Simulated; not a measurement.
Starting structure for a constructed model of the (000-1) surface of wurtzite CdS, S-terminated, 2x2 O adatom at T4 (bottom of the slab: 2 H on 4 bottom sites).

```
CELL_PARAMETERS angstrom
      8.39264     0.00000     0.00000
     -4.19632     7.26824     0.00000
      0.00000     0.00000    30.50000
ATOMIC_POSITIONS crystal
  Cd 0.33333 0.16667 0.32568
  Cd 0.83333 0.16667 0.32568
  Cd 0.33333 0.66667 0.32568
  Cd 0.83333 0.66667 0.32568
  S  0.16667 0.33333 0.35334
  S  0.66667 0.33333 0.35334
  S  0.16667 0.83333 0.35334
  S  0.66667 0.83333 0.35334
  Cd 0.16667 0.33333 0.43763
  Cd 0.66667 0.33333 0.43763
  Cd 0.16667 0.83333 0.43763
  Cd 0.66667 0.83333 0.43763
  S  0.33333 0.16667 0.46529
  S  0.83333 0.16667 0.46529
  S  0.33333 0.66667 0.46529
  S  0.83333 0.66667 0.46529
  Cd 0.33333 0.16667 0.54958
  Cd 0.83333 0.16667 0.54958
  Cd 0.33333 0.66667 0.54958
  Cd 0.83333 0.66667 0.54958
  S  0.16667 0.33333 0.57724
  S  0.66667 0.33333 0.57724
  S  0.16667 0.83333 0.57724
  S  0.66667 0.83333 0.57724
  Cd 0.16667 0.33333 0.66153
  Cd 0.66667 0.33333 0.66153
  Cd 0.16667 0.83333 0.66153
  Cd 0.66667 0.83333 0.66153
  S  0.33333 0.16667 0.68919
  S  0.83333 0.16667 0.68919
  S  0.33333 0.66667 0.68919
  S  0.83333 0.66667 0.68919
  H  0.33333 0.16667 0.26634
  H  0.83333 0.66667 0.26634
  O  0.16667 0.33333 0.73366
```

The numbers are results of PBE (plane waves to 420 eV, PAW), not measurements.

Model: 35-atom slab, 14.3 Å thick at the start with caps and adatoms, 3x3x1 mesh, Fermi-Dirac 0.025 eV, dipole correction, 8 atoms held, the rest relaxed; start symmetry kept, larger cells not searched; no spin, no spin-orbit, no U. Held atoms (counted from 1): 9, 10, 11, 12, 13, 14, 15, 16.

Q: Which atoms move most when this structure relaxes, how far, and what energy is gained?

A: the energy falls by 4.43 eV; 2 O–S bonds formed; 1 Cd–O, 2 Cd–S bonds broke. In PBE it is, or lies within 0.01 eV a 1x1 cell of, the lowest of the 2 structures of its composition computed so far; subsurface sites and larger cells were not tried. Moves over a fifth of the largest (Å, atoms counted from 1):

```json
[
 {"atom": "O35", "Δx": "-1.51", "Δy": "0.87", "Δz": "-0.03"},
 {"atom": "Cd28", "Δx": "0.71", "Δy": "-0.41", "Δz": "-0.56"},
 {"atom": "S30", "Δx": "0.19", "Δy": "0.63", "Δz": "0.51"},
 {"atom": "S31", "Δx": "-0.45", "Δy": "-0.48", "Δz": "0.51"},
 {"atom": "Cd2", "Δx": "-0.04", "Δy": "0.02", "Δz": "0.60"},
 {"atom": "Cd3", "Δx": "-0.04", "Δy": "0.02", "Δz": "0.60"},
 {"atom": "Cd1", "Δx": "0.14", "Δy": "-0.08", "Δz": "-0.42"},
 {"atom": "Cd4", "Δx": "0.14", "Δy": "-0.08", "Δz": "-0.42"},
 {"atom": "S32", "Δx": "-0.11", "Δy": "0.06", "Δz": "0.38"},
 {"atom": "Cd25", "Δx": "0.31", "Δy": "-0.18", "Δz": "-0.03"}
]
```

Path of the relaxation:

```
step  E − E_final (eV)
----  ----------------
1                4.433
4                2.724
7                1.861
10               0.606
12               0.246
15               0.080
18               0.011
22               0.000
```
